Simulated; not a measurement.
This concerns the energy of the reaction as written. Reaction: 2 cell B → cell A + Al (fcc). The sign is products less reactants.

Cell A: the grain-boundary cell B doubled along a, with one atom taken out at a boundary (a vacancy), composition Al59, 2.59 g/cm³, with a, b and their angle held at those of Al (fcc, Fm-3m); spin state with PBE: run without spin, k-point mesh 5×6×2.
```yaml
crystal:
  lattice:
    - [8.08113, 0.00000, 0.00000]
    - [0.00000, 6.38864, 0.02622]
    - [0.00000, 0.07965, 19.78767]
  atoms:
    - { symbol: Al, position: [0.17887, 0.64895, 0.04248] }
    - { symbol: Al, position: [0.43140, 0.31912, 0.03960] }
    - { symbol: Al, position: [0.17887, 0.05220, 0.08692] }
    - { symbol: Al, position: [0.42833, 0.74074, 0.12960] }
    - { symbol: Al, position: [0.17887, 0.43938, 0.16098] }
    - { symbol: Al, position: [0.17887, 0.84024, 0.22429] }
    - { symbol: Al, position: [0.42669, 0.54263, 0.25950] }
    - { symbol: Al, position: [0.42058, 0.14829, 0.18802] }
    - { symbol: Al, position: [0.17887, 0.24723, 0.29173] }
    - { symbol: Al, position: [0.42368, 0.93816, 0.31490] }
    - { symbol: Al, position: [0.17887, 0.65689, 0.38047] }
    - { symbol: Al, position: [0.42923, 0.92990, 0.44646] }
    - { symbol: Al, position: [0.42995, 0.32974, 0.38140] }
    - { symbol: Al, position: [0.17887, 0.23687, 0.47142] }
    - { symbol: Al, position: [0.42892, 0.53679, 0.50206] }
    - { symbol: Al, position: [0.42842, 0.72899, 0.95592] }
    - { symbol: Al, position: [0.17887, 0.40884, 0.93235] }
    - { symbol: Al, position: [0.41850, 0.12706, 0.89739] }
    - { symbol: Al, position: [0.17887, 0.82416, 0.86448] }
    - { symbol: Al, position: [0.42647, 0.52418, 0.83014] }
    - { symbol: Al, position: [0.42718, 0.92878, 0.76477] }
    - { symbol: Al, position: [0.17887, 0.63003, 0.73251] }
    - { symbol: Al, position: [0.17887, 0.22596, 0.79625] }
    - { symbol: Al, position: [0.42903, 0.32922, 0.69931] }
    - { symbol: Al, position: [0.17887, 0.02989, 0.66597] }
    - { symbol: Al, position: [0.42816, 0.73094, 0.63454] }
    - { symbol: Al, position: [0.17887, 0.82935, 0.53514] }
    - { symbol: Al, position: [0.17887, 0.43289, 0.60031] }
    - { symbol: Al, position: [0.42850, 0.13449, 0.57133] }
    - { symbol: Al, position: [0.67887, 0.63986, 0.04391] }
    - { symbol: Al, position: [0.92634, 0.31912, 0.03960] }
    - { symbol: Al, position: [0.67887, 0.03174, 0.97852] }
    - { symbol: Al, position: [0.67887, 0.04448, 0.10861] }
    - { symbol: Al, position: [0.92941, 0.74074, 0.12960] }
    - { symbol: Al, position: [0.67887, 0.43768, 0.16453] }
    - { symbol: Al, position: [0.67887, 0.83122, 0.23218] }
    - { symbol: Al, position: [0.93105, 0.54263, 0.25950] }
    - { symbol: Al, position: [0.93716, 0.14829, 0.18802] }
    - { symbol: Al, position: [0.67887, 0.23945, 0.29103] }
    - { symbol: Al, position: [0.93406, 0.93816, 0.31490] }
    - { symbol: Al, position: [0.67887, 0.65972, 0.38057] }
    - { symbol: Al, position: [0.92851, 0.92990, 0.44646] }
    - { symbol: Al, position: [0.92779, 0.32974, 0.38140] }
    - { symbol: Al, position: [0.67887, 0.23510, 0.47186] }
    - { symbol: Al, position: [0.92882, 0.53679, 0.50206] }
    - { symbol: Al, position: [0.92932, 0.72899, 0.95592] }
    - { symbol: Al, position: [0.67887, 0.42641, 0.92504] }
    - { symbol: Al, position: [0.93924, 0.12706, 0.89739] }
    - { symbol: Al, position: [0.67887, 0.82365, 0.85616] }
    - { symbol: Al, position: [0.93127, 0.52418, 0.83014] }
    - { symbol: Al, position: [0.93056, 0.92878, 0.76477] }
    - { symbol: Al, position: [0.67887, 0.62688, 0.73063] }
    - { symbol: Al, position: [0.67887, 0.22609, 0.79760] }
    - { symbol: Al, position: [0.92871, 0.32922, 0.69931] }
    - { symbol: Al, position: [0.67887, 0.02921, 0.66658] }
    - { symbol: Al, position: [0.92958, 0.73094, 0.63454] }
    - { symbol: Al, position: [0.67887, 0.82957, 0.53605] }
    - { symbol: Al, position: [0.67887, 0.43173, 0.59991] }
    - { symbol: Al, position: [0.92924, 0.13449, 0.57133] }
```

Cell B: a periodic stack of two fcc Al grains with two tilt grain boundaries per cell, composition Al30, 2.60 g/cm³, with a, b and their angle held at those of Al (fcc, Fm-3m); spin state with PBE: run without spin, k-point mesh 11×7×3.
```
Al
1.0
    4.04057     0.00000     0.00000
    0.00000     6.38868    -0.01638
    0.00000    -0.04976    19.99411
Al
30
Direct
  0.35774   0.64219   0.04258
  0.85774   0.31393   0.04492
  0.35774   0.04344   0.97793
  0.35774   0.03371   0.10792
  0.85774   0.72831   0.13253
  0.35774   0.43106   0.16384
  0.35774   0.82729   0.23237
  0.85774   0.53680   0.26203
  0.85774   0.14057   0.19350
  0.35774   0.23956   0.29334
  0.85774   0.93415   0.31795
  0.35774   0.65393   0.38096
  0.85774   0.92442   0.44794
  0.85774   0.32567   0.38329
  0.35774   0.23128   0.47288
  0.85774   0.53283   0.50338
  0.85774   0.73658   0.95299
  0.35774   0.43503   0.92249
  0.85774   0.14115   0.88959
  0.35774   0.83502   0.85439
  0.85774   0.53610   0.82607
  0.85774   0.93602   0.76082
  0.35774   0.63397   0.72854
  0.35774   0.23671   0.79210
  0.85774   0.33389   0.69733
  0.35774   0.03184   0.66505
  0.85774   0.73115   0.63377
  0.35774   0.82671   0.53628
  0.35774   0.43177   0.59980
  0.85774   0.13284   0.57148
```

Reference: Al (fcc, Fm-3m), 1 atom in the cell, the relaxed perfect crystal repeated, atoms not moved again, k-point mesh 11×7×70 on the run's own vectors.

Computed with an electronic-structure code (plane waves, PAW), its PAW set soft_1, cutoff 420 eV, 500 eV for r2SCAN. The structures are at rest with PBE, within the held lattices; other levels are single points on them. Neutral cells; Fermi-Dirac smearing of at most 0.10 eV in the solids, energies taken to zero width. The lattices are those relaxed with PBE or held as stated, so at other levels the solids can be strained, which adds to the spread. Larger cells are relaxed from a start prepared with the learned potential CHGNet, on a coarser mesh till forces fall under 0.03 eV/Å, which some starts already meet. A dispersion term (D3(BJ), or D4 for r2SCAN) was computed beside these levels and is taken off wherever the name lacks it. Space groups of crystals are read within 0.01 Å. Static lattices, no vibrational contributions. No structure search was made; lower ones may exist. Values are for these cell sizes. The cells' k-point meshes differ in density, so the last digit is unsettled. Cell A has symmetry Pm within 0.02 Å and got no random move, so less symmetric positions, which may lie lower, weren't tried. Cell B has symmetry P2₁/m within 0.02 Å and got no random move, so less symmetric positions, which may lie lower, weren't tried.

Give the value at the level r2SCAN.

0.40 eV, for 2 cell B → cell A + Al (fcc).

List the value at the remaining levels and say how far they part.


```
Level  value (eV)  less r2SCAN
-----  ----------  -----------
PBE          0.37        -0.03
```

The levels shown span only 0.03 eV, too little to tell them apart.

The program is a first-principles code.
